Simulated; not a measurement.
A periodic model of molten Si24Ge24: The frame is taken from the liquid, at a set temperature of 1700 K (mean kinetic temperature of the stretch 1615 K), run with the CHGNet potential and a short-range wall. The volume is set by the preparation, not predicted. It is a model cell: composition and starting density were chosen by hand, and all elements were melted together. Levels lie close to the Fermi energy in this frame, and no moments were tried. The stretch lasted under a few ps.

```yaml
crystal:
  lattice:
    - [10.31235, 0.00000, 0.00000]
    - [0.00000, 10.31235, 0.00000]
    - [0.00000, 0.00000, 10.31235]
  atoms:
    - { symbol: Si, position: [0.35815, 0.61237, 0.04992] }
    - { symbol: Si, position: [0.42479, 0.07266, 0.15744] }
    - { symbol: Si, position: [0.24979, 0.25730, 0.32000] }
    - { symbol: Si, position: [0.51972, 0.58568, 0.41580] }
    - { symbol: Si, position: [0.10959, 0.82289, 0.51316] }
    - { symbol: Si, position: [0.76993, 0.31533, 0.83656] }
    - { symbol: Si, position: [0.52613, 0.35131, 0.02438] }
    - { symbol: Si, position: [0.98956, 0.35164, 0.93025] }
    - { symbol: Si, position: [0.66464, 0.82556, 0.79557] }
    - { symbol: Si, position: [0.56970, 0.83819, 0.61031] }
    - { symbol: Si, position: [0.60844, 0.12301, 0.01155] }
    - { symbol: Si, position: [0.18399, 0.81250, 0.71060] }
    - { symbol: Si, position: [0.69622, 0.45176, 0.44419] }
    - { symbol: Si, position: [0.34658, 0.01384, 0.90523] }
    - { symbol: Si, position: [0.50765, 0.53695, 0.19513] }
    - { symbol: Si, position: [0.86680, 0.14216, 0.35406] }
    - { symbol: Si, position: [0.06749, 0.04272, 0.31437] }
    - { symbol: Si, position: [0.35527, 0.24914, 0.83563] }
    - { symbol: Si, position: [0.84508, 0.90603, 0.97492] }
    - { symbol: Si, position: [0.81397, 0.37683, 0.62670] }
    - { symbol: Si, position: [0.57810, 0.27537, 0.66788] }
    - { symbol: Si, position: [0.92149, 0.37392, 0.39509] }
    - { symbol: Si, position: [0.71490, 0.59199, 0.74954] }
    - { symbol: Si, position: [0.55014, 0.07208, 0.78090] }
    - { symbol: Ge, position: [0.14022, 0.18170, 0.09625] }
    - { symbol: Ge, position: [0.38934, 0.21184, 0.53407] }
    - { symbol: Ge, position: [0.13739, 0.11796, 0.81704] }
    - { symbol: Ge, position: [0.09354, 0.77022, 0.91834] }
    - { symbol: Ge, position: [0.98177, 0.85142, 0.18253] }
    - { symbol: Ge, position: [0.90408, 0.54491, 0.86410] }
    - { symbol: Ge, position: [0.88108, 0.07958, 0.74561] }
    - { symbol: Ge, position: [0.36512, 0.98277, 0.62788] }
    - { symbol: Ge, position: [0.91743, 0.66227, 0.34097] }
    - { symbol: Ge, position: [0.54370, 0.17817, 0.33555] }
    - { symbol: Ge, position: [0.30496, 0.39117, 0.01938] }
    - { symbol: Ge, position: [0.82894, 0.82253, 0.52843] }
    - { symbol: Ge, position: [0.74310, 0.19270, 0.52785] }
    - { symbol: Ge, position: [0.62338, 0.90351, 0.09823] }
    - { symbol: Ge, position: [0.13892, 0.46162, 0.39919] }
    - { symbol: Ge, position: [0.95351, 0.01800, 0.53604] }
    - { symbol: Ge, position: [0.01555, 0.62887, 0.06877] }
    - { symbol: Ge, position: [0.26035, 0.61348, 0.29069] }
    - { symbol: Ge, position: [0.73005, 0.27329, 0.20037] }
    - { symbol: Ge, position: [0.49143, 0.45266, 0.60149] }
    - { symbol: Ge, position: [0.51765, 0.78159, 0.32287] }
    - { symbol: Ge, position: [0.39074, 0.72462, 0.83668] }
    - { symbol: Ge, position: [0.23661, 0.85555, 0.28816] }
    - { symbol: Ge, position: [0.70427, 0.53841, 0.07502] }
```

All values below come from PBE, scalar-relativistic without spin-orbit coupling (plane waves to 420 eV, PAW). Sampling: one k-point at (1/4, 1/4, 1/4); Fermi-Dirac width 0.1 eV; no spin polarisation. One k-point is coarse where levels lie close to the Fermi energy, as here: forces can move by some tenths of an eV/Å on a denser mesh.

### Question
What static pressure (without the ions' kinetic part) does the frame have on this sampling and cutoff?

### Answer
1.12 GPa

### Question
Give the DFT forces beside those of the CHGNet potential, and the mean absolute difference of the components.

### Answer

```
atom     Fx     Fy     Fz  Fx CHGNet  Fy CHGNet  Fz CHGNet
----  -----  -----  -----  ---------  ---------  ---------
Si1   -0.92   0.81  -0.12      -0.63       0.69      -0.07
Si2   -0.78  -0.24  -0.34      -0.24      -0.28      -0.58
Si3    0.14  -0.68  -0.20       0.02      -0.59       0.04
Si4   -0.25  -1.14   0.61      -0.26      -0.92       0.32
Si5   -0.67  -0.10  -2.29      -1.09       0.26      -2.18
Si6   -0.45  -0.74   1.03       0.12      -0.57       0.90
Si7    2.10  -0.39   0.20       1.18      -0.21      -0.19
Si8    0.46  -1.60   0.62       0.35      -1.29       0.31
Si9    1.14  -0.40   2.55       1.10      -0.18       2.30
Si10  -0.99   0.68  -2.61      -1.02       0.48      -2.30
Si11   0.16   0.94  -0.33      -0.07       0.60      -0.23
Si12   1.18   0.09   1.55       1.55       0.11       1.81
Si13   0.94  -0.20  -0.54       0.53       0.07      -0.21
Si14   0.01  -0.21   0.14       0.21       0.13       0.02
Si15   0.13  -0.25   0.33       0.15      -0.23       0.31
Si16   0.75   0.18  -1.81       0.49       0.33      -1.66
Si17   0.85   0.85  -0.54       0.96       0.38      -0.49
Si18   0.03  -0.04  -0.84       0.06      -0.18      -0.09
Si19  -0.03  -0.42  -0.42       0.01      -0.01      -0.14
Si20   1.43   2.19  -0.12       1.08       1.89      -0.18
Si21   0.98  -2.76   2.34       1.24      -2.67       1.89
Si22  -0.57   0.21   0.37      -0.31      -0.01      -0.28
Si23  -0.63   0.40  -0.70      -0.57      -0.15      -0.27
Si24   0.18  -0.33   0.37      -0.25      -0.59       0.44
Ge25   0.23   0.30  -0.18      -0.07       0.11       0.45
Ge26  -0.89   0.18  -0.84      -0.82      -0.09      -0.76
Ge27  -0.10   0.15   0.61      -0.05       0.28       0.24
Ge28   0.02   1.69  -1.41       0.12       1.52      -0.95
Ge29  -0.45   0.67   0.28      -0.33       0.19      -0.29
Ge30   0.33   1.26  -0.36       0.13       1.16      -0.08
Ge31  -0.48   0.48   1.83      -0.31       0.39       1.60
Ge32  -0.01  -0.62   0.06       0.03      -0.57       0.24
Ge33   0.11   0.00   0.36      -0.09       0.02       0.16
Ge34  -0.24  -0.08   0.22      -0.31       0.00       0.22
Ge35  -1.92  -0.54   0.10      -1.34      -0.39      -0.22
Ge36  -1.00  -1.27   0.21      -0.77      -1.18       0.05
Ge37  -1.69  -1.84   0.01      -1.12      -1.63       0.28
Ge38   0.30  -0.55   0.00       0.17      -0.41       0.21
Ge39  -0.72  -1.20   1.00      -0.62      -1.16       0.66
Ge40   1.39  -0.38  -0.32       1.40      -0.26      -0.36
Ge41  -0.43  -1.98   1.55      -0.58      -1.47       1.34
Ge42   0.99   0.94  -1.19       0.76       1.03      -1.06
Ge43  -0.20   0.53  -0.65       0.34       0.24      -0.45
Ge44  -1.92   2.68   0.26      -1.83       3.15      -0.39
Ge45  -0.05   2.44  -0.35       0.01       1.80      -0.40
Ge46   0.45   0.52  -0.14       0.05       0.22      -0.05
Ge47   0.45   0.36   0.39       0.10       0.19       0.51
Ge48   0.62  -0.60  -0.68       0.50      -0.20      -0.41
```
(forces in eV/Å)
Mean absolute difference 0.234 eV/Å against an r.m.s. DFT component of 0.96 eV/Å.
